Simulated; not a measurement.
In a free zigzag chain of Se atoms, spin-degenerate bands cross the Fermi level 2 times between Γ and the zone edge.

These are PBE (plane waves to 420 eV, PAW) values and carry that method's errors. Mesh 1×1×74. No spin polarisation, so a magnetic state wasn't tested. Isolated but for its images some 11 Å away. A hypothetical model. Only distortions within the start's symmetry and period were free. Pairing along the axis, which can open a gap, is among the distortions not tried. Spin–orbit coupling is left out. The two bands cross each other right at the Fermi level, and there it would mix them and open a gap.

**Question.** What are the conductance and the two-terminal resistance of a perfect, endless piece with these bands, without spin–orbit coupling?

**Answer.** Each crossing on the half of the zone with k > 0 has a partner at −k, so it gives one mode in each direction. Counting spin there are 4 modes, each carrying e²/h = 38.74 μS. G = 4 × 38.74 = 155.0 μS and R = 1/G = 6.45 kΩ, whatever the length. Scattering by phonons, roughness and contacts can only raise R.
